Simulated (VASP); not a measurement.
## GaP: energy against strain

GaP (zinc blende, F-43m, 19.574 Å³/atom and stress up to 0.16 GPa in the relaxed cell, cube axes along x, y and z) under a strain ε along a cube axis (axis z), the other axes held. LDA in VASP (plane waves, PAW), 480 eV, 10×10×10 Γ-centred mesh, Gaussian smearing 0.05 eV; ions are relaxed, or left where forces stay under 0.02 eV/Å, within the symmetry of each cell.

Here s stands for strain and y for E less E0.

```csv
strain (%),E less E0 (meV/atom)
-1.50,2.34
-1.00,1.12
-0.50,0.34
0.00,0.00
0.50,0.09
1.00,0.62
1.50,1.58
3.00,?
```

Taking a parabola for y over the 7 complete rows: Least squares gives y = -0.002 - 0.2521·s + 0.8719·s². Residuals (row less fit): 0.002, -0.002, -0.002, 0.002, 0.000, 0.002, -0.002; standard error 0.002 (degrees of freedom: 4). Twice the quadratic coefficient over the volume, 2 × 0.8719 meV × 10⁴ × 0.1602 / 19.574 Å³, is the elastic constant C11 = 142.7 ± 0.2 GPa (± standard error of the fit, which holds the terms cut off).

Q: Estimate the missing y (s = 3.00); what did the run itself give?

A: y = -0.002 - 0.2521 × 3.0 + 0.8719 × 3.0² = 7.089 meV/atom. The calculation gives 6.95 meV/atom, 0.139 meV/atom below the prediction (2.0 % of the range of y in the table). The row lies outside the fitted rows, so this is an extrapolation. The scatter of the fitted rows lies at the last printed digit.

A polynomial of degree 3 through the 12 other runs of the series gives 6.96 there, so most of the miss is curvature that the fit leaves out. Rows are the converged runs of the series near zero and its far end; series whose fitted rows scatter by over a few per cent of the range, as at a crossing or softening among them, aren't shown in this form, nor equations of state whose B0' disagrees with the runs' pressures. Most that stay on the fit to the last digits aren't either.
